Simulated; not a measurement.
Take Bi₂SiO₅ (space group Cmc2_1, No. 36; a cell from a computed database, its experimental status unchecked) as the base.

```
Bi2SiO5
1.0
    7.58446    -2.74037     0.00000
    7.58446     2.74037     0.00000
    0.00000     0.00000     5.32723
Si Bi O
2 4 10
Cartesian
  7.58446  -0.98012   4.26403
  7.58446   0.98012   1.60042
  5.07612  -1.52946   1.30414
 10.09281   1.52946   3.96775
 10.09281  -1.52946   1.30414
  5.07612   1.52946   3.96775
  3.79951  -0.05010   0.08068
 11.36941   0.05010   2.74430
 11.36941  -0.05010   0.08068
  3.79951   0.05010   2.74430
  6.19026  -1.78735   4.39274
  8.97867   1.78735   1.72913
  8.97867  -1.78735   4.39274
  6.19026   1.78735   1.72913
  7.58446   0.16741   0.15176
  7.58446  -0.16741   2.81538
```

All numbers come from Kohn–Sham DFT with the PBEsol functional, run with PAW and 420 eV plane waves, spin-orbit coupling left out.

Before the change:

The pressure is 0.1 kbar.

One thing is altered: the cell is scaled by 0.9882 in all directions, atoms relaxed at fixed cell.

Question: What happens to the largest internal atomic displacement and pressure?

Answer: The largest internal atomic displacement amounts to 0.099 Å; the pressure (mean of the normal stresses, compression positive) grows by 31.46 kbar to 31.5 kbar.

The cells carry an imposed strain or load. Whether these cells are dynamically stable was not tested.
